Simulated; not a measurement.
A hypothetical phase is included: elements placed on a structure type, which no database files for this compound.

By PBEsol, the system below comes out a metal.

The ballistic (Sharvin) conductance counts the channels at the Fermi level: G/A = (e²/h) × channels of both spins per area.

Input:

```
CELL_PARAMETERS angstrom
      3.45437     0.00000     0.00000
      0.00000     3.45437     0.00000
      1.72718    -1.72718     2.44261
ATOMIC_POSITIONS crystal
  Mn 0.25000 0.25000 0.50000
  Mn 0.50000 0.50000 0.00000
```

The cell was relaxed by PBE-D3(BJ); by PBEsol it stands under a pressure of 5.3 GPa.

Signs of the converged moments (0: under 0.4 μB), in the order of the atoms: + −.

The current flows along the normal of the first two printed cell vectors, the (001) plane of the conventional cell. No spin-orbit coupling; the value is a mean over 0.1 eV about the Fermi level. The run is spin-polarised; it started from parallel moments and converged to the antiferromagnetic (compensated) order, which was not compared with others.

Problem. Estimate the ballistic conductance per area that PBEsol run with an electronic-structure code returns for this system.

Solution. 0.11 × 10¹⁵ S/m² for both spins.
